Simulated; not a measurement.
For Hf (Im-3m, No. 229; start COD 1522789; high-temperature phase), LDA (plane waves, PAW) gives:

| Property | Value |
|---|---|
| lattice parameter a | 3.443 Å |
| bulk modulus B0 | 115 GPa |
| cohesive energy | 7.38 eV/atom |

Q: What does r²SCAN (plane waves, PAW) give for the same quantities?

A: 
- lattice constant a: 3.539 Å (increases by 2.8 %)
- bulk modulus: 101 GPa (drops by 12 %)
- cohesive energy: 6.15 eV/atom (decreases by 1.23 eV/atom)

Changes are worked out from the printed values.

Unless a cell is named, each level is at its own relaxed cell (LDA 20.42, r²SCAN 22.17 Å³/atom).

Levels without +SOC leave out spin–orbit coupling, which shifts energies and cells of such heavy elements.

Caveats: the bulk modulus is −V dP/dV from two relaxed cells at ±2 % in volume (LDA, r²SCAN); the relaxation could not lower the start's symmetry, so the cell can be a saddle point above a distorted one (LDA, r²SCAN). The program's density-functional and Hartree–Fock values are scalar-relativistic unless marked +SOC, with PAW data made under PBE.
